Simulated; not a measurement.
**Effect of Se interstitial (started 2.63 Å from the nearest host atom), symmetric start on CdSe**

Consider an 8-atom supercell of CdSe in the wurtzite structure (space group P6_3mc, No. 186; a = 4.302 Å, c = 7.021 Å) at its relaxed geometry.

It is then changed as follows: a neutral Se interstitial (started 2.63 Å from the nearest host atom), symmetric start, atoms relaxed at fixed cell.

Level of theory: PBEsol, PAW, cutoff 420 eV, no spin-orbit coupling, earlier PAW set. k-mesh 4×6×4 (Γ-centred); smearing 0.01 eV (Fermi–Dirac).

```tsv
quantity	base	changed	shift
pressure	0.0 GPa	2.7 GPa	+2.7 GPa
largest displacement of a host atom from its site in the perfect cell	–	1.62 Å	–
final site of the added atom	–	1 Se at 2.60 Å and 5 Cd at 2.66–3.10 Å	–
```

Cost of the whole job for the changed cell (relaxation, final SCF and bands): very roughly 40 core-minutes.

In so small a cell the defect repeats every few ångströms: this is an ordered compound, not a dilute defect. A case with no gap was solved on a k-mesh chosen for an insulator, which is coarse for it. The defect started on the symmetric site and kept its symmetry, so it may sit on a saddle. Starting moments died away, wholly or in part, for Se interstitial (started 2.63 Å from the nearest host atom); another magnetic solution may exist. The defect cell is spin-polarised and ends with 0.0 μB.
